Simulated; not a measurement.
O on the 1x1 (110) surface of 3C silicon carbide (cut with top plane C + Si), one in a 2x2 cell, started at the site 'bridge C-Si (span 3.9 Å)'

Host crystal: 3C silicon carbide, with a band gap (PBE, scalar-relativistic without spin-orbit coupling).

Computed with r2SCAN, at the PBE geometry (plane waves to 500 eV, PAW).

Slab: 49 atoms, 7.7 Å thick at the start under the adsorbate (thin: gaps and levels are the slab's own); k 3x3x1, smearing 0.01 eV, dipole-corrected; single point; no symmetry held, on the structure that PBE left; spin-polarised, no spin-orbit, no U, no dispersion correction. The starting moment vanished. The program's check for a lower electronic state was not made. At the end it is bonded to C. In PBE it is, or lies within 0.03 eV of, the lowest of the starts that converged; the order may differ at this level.

The adsorption energy against ½ O2(g) at the same level is -165 kJ/mol. The change of the step from the bottom to the top vacuum level, against the clean slab is 0.32 eV, the height of the binding atom over the mean of the host atoms within 0.3 Å of the top one is 0.795 Å and the magnetic moment of the cell is 0.00 μB. The nearest host atoms of the binding atom is C at 1.34 Å, Si at 2.47 Å, Si at 2.78 Å. The note is in the relaxation the adsorbate left its starting site by 0.9 Å and the cost is about 27 core-minutes (a rough figure).

A negative adsorption energy means that the adsorbate is more stable on the surface than in its reference.
